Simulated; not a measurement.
Start from Rh in the fcc (Cu type) structure (space group Fm-3m, No. 225; a = 3.7800 Å).

All numbers come from PBEsol (PAW; 420 eV plane waves; scalar-relativistic without spin-orbit coupling).

One change was made to it. Results:

| quantity | base | after |
|---|---|---|
| lattice parameter a | 3.780 Å | 3.769 Å |
| band gap | zero | zero |

Task: Which change produced these results?
A. Rh → C
B. Rh → Ru
C. Rh → P
D. Rh → Ag

Result: B, Rh → Ru. For comparison, the lattice parameter a in the other runs: Rh → P gives 3.823 Å; Rh → C gives 3.036 Å; Rh → Ag gives 4.054 Å.

Swap products start from the parent's structure and symmetry; they can be hypothetical, and stability was not tested.
